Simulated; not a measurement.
A periodic model of molten Al$_{45}$O$_{72}$H$_{9}$: The frame is taken from the liquid, at a set temperature of 3000 K (mean kinetic temperature of the stretch 2966 K), run with the CHGNet potential and a short-range wall. O atoms were pushed apart under 1.9 Å during the dynamics, to hinder bonds among them. The volume is set by the preparation, not predicted. It is a model cell: composition and starting density were chosen by hand, and all elements were melted together. The stretch lasted under a few ps.

```
Al5HO8
1.0
   10.76450     0.00000     0.00000
    0.00000    10.76450     0.00000
    0.00000     0.00000    10.76450
Al O H
45 72 9
Direct
  0.57396   0.77547   0.10173
  0.74923   0.24743   0.47556
  0.22906   0.30278   0.03881
  0.62532   0.41922   0.86534
  0.01937   0.38064   0.55973
  0.29918   0.67495   0.16904
  0.52196   0.50240   0.11565
  0.97406   0.17922   0.78132
  0.61806   0.96713   0.96183
  0.16489   0.81290   0.56809
  0.40047   0.80463   0.39095
  0.38577   0.34336   0.73614
  0.12882   0.64775   0.78537
  0.16862   0.40499   0.79466
  0.79655   0.93442   0.39648
  0.91837   0.48883   0.34750
  0.74833   0.14157   0.19311
  0.40785   0.64412   0.88286
  0.90843   0.46017   0.79022
  0.97919   0.19521   0.29386
  0.79473   0.55440   0.55651
  0.82801   0.58754   0.02252
  0.87412   0.77268   0.76397
  0.30174   0.17421   0.23808
  0.53129   0.13949   0.72537
  0.24015   0.03560   0.84976
  0.15362   0.44112   0.23149
  0.23687   0.56784   0.54129
  0.10651   0.86080   0.97058
  0.00683   0.11760   0.01715
  0.39145   0.90230   0.11159
  0.42632   0.53531   0.35017
  0.09449   0.93092   0.24123
  0.71866   0.64186   0.28371
  0.76367   0.99726   0.69373
  0.60099   0.81870   0.59800
  0.36691   0.97090   0.65341
  0.97345   0.34702   0.06792
  0.29089   0.28682   0.52982
  0.63582   0.73266   0.83400
  0.54628   0.03434   0.39847
  0.03971   0.05979   0.50889
  0.56583   0.49745   0.56891
  0.49684   0.18944   0.06207
  0.87322   0.88629   0.13266
  0.46692   0.64022   0.14539
  0.04251   0.80409   0.83202
  0.91268   0.20688   0.11913
  0.80349   0.64546   0.86709
  0.63482   0.62608   0.59659
  0.04110   0.61156   0.33469
  0.52409   0.99966   0.58410
  0.27668   0.83803   0.24322
  0.65686   0.79859   0.96238
  0.16783   0.46538   0.03156
  0.55437   0.28226   0.79745
  0.31626   0.90229   0.50746
  0.04747   0.88216   0.47883
  0.71659   0.84254   0.22701
  0.72636   0.83437   0.73917
  0.25516   0.97774   0.99600
  0.11311   0.07906   0.31708
  0.07007   0.51731   0.84967
  0.25227   0.32515   0.20910
  0.02273   0.94042   0.07284
  0.50457   0.02082   0.05729
  0.59813   0.21894   0.19411
  0.10700   0.66849   0.62343
  0.29146   0.59897   0.77449
  0.67109   0.62989   0.11074
  0.37051   0.07172   0.77854
  0.40004   0.51208   0.99218
  0.47110   0.47754   0.70639
  0.49751   0.40257   0.27329
  0.65504   0.04043   0.82090
  0.94253   0.87809   0.27256
  0.41037   0.49326   0.52173
  0.18349   0.41599   0.40789
  0.21839   0.89573   0.71677
  0.74827   0.42103   0.75454
  0.40532   0.78785   0.98324
  0.70437   0.41821   0.49908
  0.30239   0.34443   0.89380
  0.22022   0.41154   0.64419
  0.42933   0.28192   0.60520
  0.16282   0.70710   0.06000
  0.73459   0.11353   0.57747
  0.51289   0.82151   0.73824
  0.08070   0.08711   0.85740
  0.88154   0.97055   0.80064
  0.56731   0.61677   0.34692
  0.09057   0.23846   0.02155
  0.30959   0.69698   0.48118
  0.76223   0.02542   0.05985
  0.67982   0.04446   0.32417
  0.79180   0.24822   0.30849
  0.34049   0.18946   0.07201
  0.88325   0.23449   0.91654
  0.34692   0.01771   0.23619
  0.00144   0.40238   0.20661
  0.90841   0.72421   0.08342
  0.57352   0.83868   0.43176
  0.90829   0.37071   0.45291
  0.92885   0.47041   0.98296
  0.76151   0.87977   0.53949
  0.95919   0.10179   0.64552
  0.38347   0.18085   0.40227
  0.81988   0.53361   0.21948
  0.28222   0.55531   0.26927
  0.81815   0.60758   0.40151
  0.58163   0.57376   0.87422
  0.01770   0.32303   0.73633
  0.92346   0.51619   0.64407
  0.62106   0.37060   0.02563
  0.87813   0.07032   0.42252
  0.12911   0.20325   0.53594
  0.50950   0.86512   0.23217
  0.01027   0.72896   0.07962
  0.12429   0.56124   0.02640
  0.07396   0.66419   0.41569
  0.30292   0.51367   0.97465
  0.63062   0.86664   0.23704
  0.95588   0.00734   0.69929
  0.70319   0.51577   0.74522
  0.78363   0.20609   0.91676
  0.57740   0.34762   0.24297
```

All values below come from PBE, scalar-relativistic without spin-orbit coupling (plane waves to 420 eV, PAW). Sampling: the zone centre alone; Fermi-Dirac width 0.1 eV; no spin polarisation.

Task: What static pressure (without the ions' kinetic part) does the frame have on this sampling and cutoff?

Result: 7.27 GPa

Task: Predict the force on each atom.

Result: 
```
atom     Fx     Fy     Fz
----  -----  -----  -----
Al1    0.32  -5.70   1.45
Al2    1.22   0.10  -1.29
Al3    3.73   2.25   0.35
Al4   -3.26  -2.31   1.18
Al5    4.11  -1.39   1.13
Al6   -0.79   1.96  -1.71
Al7    3.31  -3.62  -0.87
Al8   -1.18  -1.81   0.58
Al9    3.61   0.56  -1.39
Al10   2.75   2.56  -0.59
Al11   0.59   2.07   0.19
Al12   3.15   3.40   4.39
Al13   1.66   3.30  -0.14
Al14   0.09  -0.04   2.15
Al15   0.35  -0.04  -1.93
Al16  -0.32   3.01  -5.07
Al17  -2.97   0.61   0.19
Al18   1.13  -0.46  -0.50
Al19   1.15   0.30   4.16
Al20  -2.86  -0.06   1.22
Al21  -2.59   0.83  -3.00
Al22  -1.95   1.33   4.53
Al23   1.47   2.14   2.68
Al24   2.30  -2.14   4.01
Al25   1.59  -1.25  -1.05
Al26  -2.67  -2.04   0.02
Al27   1.98   4.13   3.69
Al28   2.10  -2.36  -0.34
Al29   4.53  -2.67  -1.47
Al30  -3.10  -5.26  -2.05
Al31  -3.49   4.41   1.26
Al32   1.30  -1.64   1.12
Al33   2.10  -1.05   2.64
Al34  -1.95  -0.28  -1.72
Al35  -1.27  -0.17  -1.48
Al36   1.47   0.06  -1.70
Al37  -0.01  -4.57  -3.24
Al38  -1.49   0.66  -2.31
Al39  -1.81  -1.07  -5.96
Al40  -0.86  -3.29  -5.41
Al41  -4.36  -0.84   2.01
Al42  -0.46  -1.17  -2.11
Al43  -4.11  -4.15  -0.66
Al44   2.96   0.71   2.03
Al45  -4.43  -1.50  -1.04
O46   -4.04   4.89   2.10
O47   -0.73  -3.44  -0.24
O48   -1.48  -3.88   4.63
O49    1.64   0.45  -2.61
O50    4.71   4.69   1.98
O51    1.69   0.55   2.63
O52   -0.68   2.60   1.48
O53   -1.72  -4.45  -0.56
O54   -0.31   6.39   5.54
O55   -1.26   2.05   2.67
O56   -1.00  -1.40   1.31
O57   -0.19   1.70   0.39
O58    1.15   1.97   1.53
O59    5.73  -2.97  -0.49
O60    0.00  -2.65  -0.25
O61   -2.21  -2.34   0.25
O62   -1.38   2.04  -1.70
O63   -0.91   0.76  -2.97
O64   -0.65  -1.92  -1.28
O65   -0.92   3.98   1.22
O66    0.62   0.34  -2.06
O67   -0.82  -1.32  -2.19
O68    0.97  -1.08  -0.86
O69   -1.84   1.56   1.56
O70    0.11  -0.26  -1.26
O71    3.23   2.81  -1.02
O72   -2.87   0.46  -1.55
O73    2.01   0.00   2.82
O74    0.68   0.88  -3.00
O75   -2.21   1.92  -0.79
O76   -0.02   1.01   1.50
O77   -2.23   0.61  -5.53
O78   -1.33   0.08   3.94
O79    1.07   1.89   0.49
O80   -0.84   2.43   0.79
O81    0.92  -0.45   0.42
O82   -2.31  -1.47   1.98
O83   -2.10  -1.34  -5.04
O84    0.03  -0.48  -0.74
O85    0.62  -4.80  -0.33
O86   -0.84   0.88  -1.08
O87   -2.02   3.73   1.13
O88   -1.75  -1.85   0.94
O89    1.44  -0.22   1.32
O90    1.96  -0.44  -0.53
O91   -0.30   0.25   1.17
O92    2.88   3.57  -0.31
O93   -1.21  -0.85  -0.79
O94    1.07  -1.03   1.07
O95    1.51  -0.48  -0.51
O96    2.17   0.55   1.02
O97    0.12   0.30  -1.36
O98   -3.54  -1.81  -2.52
O99    0.41   2.50  -0.71
O100   0.91  -0.79   4.48
O101   2.52   1.80  -0.93
O102  -3.42   0.66   1.09
O103   0.95  -2.14   0.51
O104  -2.95  -0.71  -1.62
O105   0.65  -0.31   1.52
O106   0.17  -2.04  -0.25
O107  -0.80   0.36  -0.59
O108   1.39  -2.21  -2.80
O109  -0.24  -0.20  -0.73
O110   0.62   1.69   6.69
O111  -0.40   3.81  -0.31
O112   0.17   2.35  -0.55
O113   1.28   0.52  -1.87
O114  -1.30   1.16  -0.98
O115   5.37   2.29  -0.83
O116   0.62   0.99  -0.05
O117  -2.05  -1.32  -2.66
H118  -2.26  -1.61   0.62
H119   1.67  -2.15   0.27
H120  -1.66  -2.09  -3.45
H121   1.93  -1.25   1.68
H122  -1.98   1.58   1.48
H123  -0.75   0.74   0.91
H124   1.45  -1.74  -0.28
H125   3.70   0.72   0.16
H126  -1.60  -0.45   0.94
```
(forces in eV/Å)
